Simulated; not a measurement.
Take Al$_{2}$Cu (space group I4/mcm, No. 140; a = 6.006 Å, c = 4.791 Å) as the base.

The values are results of DFT with r2SCAN, PAW potentials and a 500 eV plane-wave cutoff, no SOC, earlier PAW set, not measurements.

One change was made to it. Results:

The c/a ratio goes up by 0.0619 (0.798 → 0.859); the shortest interatomic distance grows by 0.216 Å (2.395 Å → 2.611 Å).

Question: Which of these changes matches the shifts?
A) Cu → As
B) Cu → Cd
C) Al → Re

Answer: B, Cu → Cd. For comparison, the c/a ratio in the other runs: Al → Re gives 0.785; Cu → As gives 1.364.

Stability against distortions was not tested. As relaxed here, Al2Cd, Re2Cu and Al2As are hypothetical phases, not in the database extracts checked. The final runs are not spin-polarised. Al2As changed shape or symmetry markedly on relaxing and may have left the parent's structure type.
